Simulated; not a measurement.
AlN: band gap against strain

AlN (zinc blende, F-43m, 10.671 Å³/atom at rest, cube axes along x, y and z) under a strain ε along a cube axis (axis z), the other axes held. PBE in a plane-wave DFT program (PAW, default set), 420 eV, 13×13×13 Γ-centred mesh, Fermi-Dirac smearing 0.05 eV; ions are relaxed within the symmetry of each cell. Gaps are the smallest over the k-mesh and a band path, without spin-orbit coupling; in all rows the valence edge lies at Γ and the conduction edge at about 1.4 Å⁻¹ from Γ.

Here s stands for strain and Eg for gap.

| strain (%) | gap (eV) |
|---|---|
| -3.00 | ? |
| -1.50 | 3.24 |
| -1.00 | 3.26 |
| -0.50 | 3.29 |
| 0.00 | 3.31 |

Question: Using a straight line, estimate the missing Eg at s = -3.00 from the other rows, showing the fit.

Answer: Means: s -0.75000, Eg 3.275. About the means, the sum of products is 0.060000 and the sum of squares of s is 1.2500; the slope is their ratio. Least squares gives Eg = 3.311 + 0.0480·s. Residuals (row less fit): 0.001, -0.003, 0.003, -0.001; standard error 0.003 (degrees of freedom: 2). Over these rows the gap moves by 4.8 ± 0.3 eV per unit strain. At the withheld row, Eg = 3.311 + 0.0480 × (-3.0) = 3.167 eV. The calculation gives 3.16 eV, 0.007 eV below the prediction (4.7 % of the range of Eg in the table). The row lies outside the fitted rows, so this is an extrapolation. The fitted rows scatter only by rounding.

AlN is here a metastable form; wurtzite is the usual one. Rows are the converged runs of the series near zero and its far end; series whose fitted rows scatter by over a few per cent of the range, as at a crossing or softening among them, aren't shown in this form. Most that stay on the fit to the last digits aren't either.
